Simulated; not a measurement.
**Competing hops of Sn-vacancy pair in bixbyite In2O3, charge state +3**

Defect migration in bixbyite In2O3: Sn-vacancy pair (Sn on one host In site, one O site vacant), charge state +3. Computed with PBE, PAW (plane waves to 420 eV).

80-site cell at the relaxed PBE lattice, a 2×2×2 k-point mesh shifted by half a step, smearing 0.01 eV, spin-restricted, no finite-size correction. Energies are static. The charge state is imposed; whether it is stable for some Fermi level was not computed. Forms of the defect that were not tried may lie lower.

```tsv
Route	Start site over the lowest site run (eV)	Hop (Å)	Forward barrier (eV)	Backward barrier (eV)	Neighbours at the start	Neighbours at the saddle	Saddle order
a nearby O atom hops onto the vacant site (Sn-vacancy distance between ideal sites 2.21 → 4.07 Å)	0.35	2.65	0.49	0.84	In at 2.10, In at 2.24, In at 2.28, In at 2.43 Å	In at 2.05, In at 2.31 Å	not checked
a nearby O atom hops onto the vacant site (Sn-vacancy distance between ideal sites 2.16 → 2.25 Å)	0.31	2.24	0.53	0.60	In at 2.21, In at 2.32, In at 2.41; Sn at 2.08 Å	In at 2.07; Sn at 1.96 Å	not checked
a nearby O atom hops onto the vacant site (Sn-vacancy distance between ideal sites 2.16 → 4.36 Å)	0.31	2.45	0.75	0.99	In at 2.12, In at 2.18, 2 In at 2.34 Å	In at 2.01, In at 2.04 Å	not checked
```

Paths come from CI-NEB runs.  

The whole set of runs took roughly 10 core-hours.
